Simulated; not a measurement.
**Ba2TiO4 (space group P4/mmm, No. 123; a cell from a computed database, its experimental status unchecked)**

Ba$_{2}$TiO$_{4}$ is modelled in the tetragonal space group P4/mmm (No. 123), Pearson symbol tP7. Conventional cell: a = b = 3.9277 Å, c = 8.5441 Å, α = β = γ = 90.00°. Ba on 2g is surrounded by 8 O at 2.776–2.777 Å. Ti on 1d is coordinated by 6 O at 1.964–1.966 Å (octahedral). O1 on 2e is coordinated by 2 Ti at 1.964 Å and 4 Ba at 2.776 Å (octahedral). O2 on 2h sees 1 Ti at 1.966 Å and 4 Ba at 2.777 Å (square pyramidal). (Neighbours: up to the widest gap in distance over summed covalent radii, below 1.35, at either atom; cation-cation and far metal-metal contacts left out.)

Method: plane-wave PAW DFT at the r2SCAN+rVV10 level (unnamed code 500 eV), no spin-orbit coupling. Γ-centred 8×8×4 mesh, Fermi–Dirac width 0.05 eV.

```yaml
volume_per_atom: 18.83 Å³
density: 4.87 g/cm³
band_gap: 2.36 eV, indirect, k = (0, 1/4, 0) in the run's primitive reciprocal basis → Γ
electron_mass: 0.35 mₑ along c, 0.94 mₑ across
Lowest conduction-band minima above the VBM: Γ 2.36 eV; Z (0, 0, 1/2) 2.38 eV
total_energy: -2387.586 eV/atom (σ→0; compares only within this code and set-up)
```

Effective masses come from finite differences of ±0.01 Å⁻¹. Stability against distortions was not tested. All final runs are without spin polarisation.
